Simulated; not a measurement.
**(MgTe)9/(HgTe)1 zinc blende (001) superlattice on MgTe (MgTe held in this type, which need not be the stable form)**

A (001) superlattice of 9 double layers of MgTe and 1 of HgTe (both in the zinc blende type), in-plane lattice that of MgTe; the cell holds Mg9Te10Hg1 (MgTe held in this type, which need not be the stable form).

These are PBE (plane waves to 420 eV, PAW) values and carry that method's errors. No spin–orbit coupling; with elements this heavy it can move edges by tenths of an eV. Its k-point mesh 7×7×1, Fermi–Dirac width 0.01 eV.

period: 32.68 Å
in-plane lattice vector: 4.603 Å
strain of bulk HgTe held on this lattice, in plane and along the normal: -2.12 %, then +2.77 %
PBE gap of the superlattice over the mesh and listed points off it: 1.44 eV

```xyz
20
Lattice="4.6033 0.0000 0.0000 0.0000 4.6033 0.0000 0.0000 0.0000 32.6772" Properties=species:S:1:pos:R:3 pbc="T T T"
Mg     0.0000     0.0000     0.0035
Te     2.3016     0.0000     1.6316
Mg     2.3016     2.3016     3.2592
Te     0.0000     2.3016     4.8860
Mg     0.0000     0.0000     6.5128
Te     2.3016     0.0000     8.1396
Mg     2.3016     2.3016     9.7663
Te     0.0000     2.3016    11.3931
Mg     0.0000     0.0000    13.0199
Te     2.3016     0.0000    14.6466
Mg     2.3016     2.3016    16.2734
Te     0.0000     2.3016    17.9002
Mg     0.0000     0.0000    19.5270
Te     2.3016     0.0000    21.1537
Mg     2.3016     2.3016    22.7806
Te     0.0000     2.3016    24.4082
Mg     0.0000     0.0000    26.0362
Te     2.3016     0.0000    27.6488
Hg     2.3016     2.3016    29.3584
Te     0.0000     2.3016    31.0681
```
